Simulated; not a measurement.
The reference is Mg2Si (space group Fm-3m, No. 225; a = 6.326 Å). Axes: x, y, z lie along the cube axes.

One thing is altered: biaxial strain +4.14 %, plane normal [111], relaxed out of plane (Cartesian); in-plane vectors clamped, the third vector and the atoms free.

Levels (PAW): PBEsol (420 eV, spin-orbit coupling left out); r2SCAN (500 eV, no spin-orbit coupling).

The geometry is relaxed with PBEsol.

| Property | Result |
|---|---|
| PBEsol band gap | zero |
| PBEsol gap character | absent |
| PBEsol pressure | -3.0 GPa |

With r2SCAN at the same geometry, the band gap becomes 0.15 eV (PBEsol: zero); the gap character changes from absent to indirect, Γ → F; the hole mass amounts to 0.12 mₑ out of plane, 0.58 mₑ in plane (at Γ); the pressure hardly moves (-2.9 GPa; PBEsol: -3.0 GPa).

Single points use the geometry relaxed with PBEsol. Their cutoffs differ, which shifts pressures a little. Effective masses come from finite differences of ±0.01 Å⁻¹. No phonon test of stability was made. All final runs are without spin polarisation. The zero or small gap of Mg2Si can change with the level of theory. Labels are those of the standard path for the cell's own space group.
